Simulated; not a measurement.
Given:

```
CELL_PARAMETERS angstrom
      0.02421     3.05644     3.00676
      3.05644     0.02421     3.00676
      3.08065     3.08065     0.00000
ATOMIC_POSITIONS crystal
  Zn 0.49867 0.49867 0.50133
  Te 0.25133 0.25133 0.24867
```

These are PBEsol with spin-orbit coupling, rigid bands (plane waves, PAW) values and carry that method's errors. Condition of this run: uniaxial stress along [110] of -1 GPa (compression positive) (the target of the relaxation). Cell: cell and atoms relaxed with PBEsol, then loaded as said.

Task: What conductivity effective mass do dilute electrons have at 300 K?

Result: 0.085 mₑ.

Task: What conductivity effective mass do dilute holes have at 300 K?

Result: 0.41 (x), 0.41 (y), 0.39 (z) mₑ, from the diagonal of the conductivity tensor. The holes are far from isotropic, though: under this load x and y are not principal axes, and a large xy component makes holes much heavier along the stretched [110] direction than perpendicular to it in the xy plane.

Task: And the band gap?

Result: 0.89 eV at this level; semilocal functionals usually fall short of the measured gap.

Rigid bands, one relaxation time for all states, no polarons.
